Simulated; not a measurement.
Take CsCl in the CsCl type structure (space group Pm-3m, No. 221; a = 4.205 Å) as the base. Axes: x, y, z lie along the cube axes.

Calculations: plane-wave PAW DFT at the PBE level (unnamed code 420 eV), scalar-relativistic without spin-orbit coupling.

Free-standing slabs (2 atom(s) a layer) normal to [110] with 15 Å of vacuum; in-plane cell held at bulk.

One change was made to it. Results:

```json
[
 {"quantity": "valence-band top at Γ (three highest levels, from the VBM)", "base": "0.00, 0.00, 0.00 eV", "after": "0.00, -0.01, -0.14 eV"},
 {"quantity": "excess energy per area of both faces (slab less bulk energy over the cell's area: twice a surface energy)", "base": "–", "after": "0.27 J/m²"},
 {"quantity": "gap character", "base": "–", "after": "direct at Γ"},
 {"quantity": "shortest interatomic distance", "base": "3.642 Å", "after": "3.523 Å"}
]
```

**Question.** What was done to the base?
A) 5 layers
B) 3 layers
C) 7 layers
D) 2 layers

**Answer.** D, 2 layers. For comparison, the valence-band top at Γ in the other runs: 7 layers gives 0.00, 0.00, -0.25 eV; 5 layers gives 0.00, 0.00, -0.25 eV; 3 layers gives 0.00, -0.05, -0.27 eV.

The excess energy carries the mismatch between the slab's and the bulk's meshes. Whether these cells are dynamically stable was not tested. k-point labels follow each cell's own Brillouin zone.
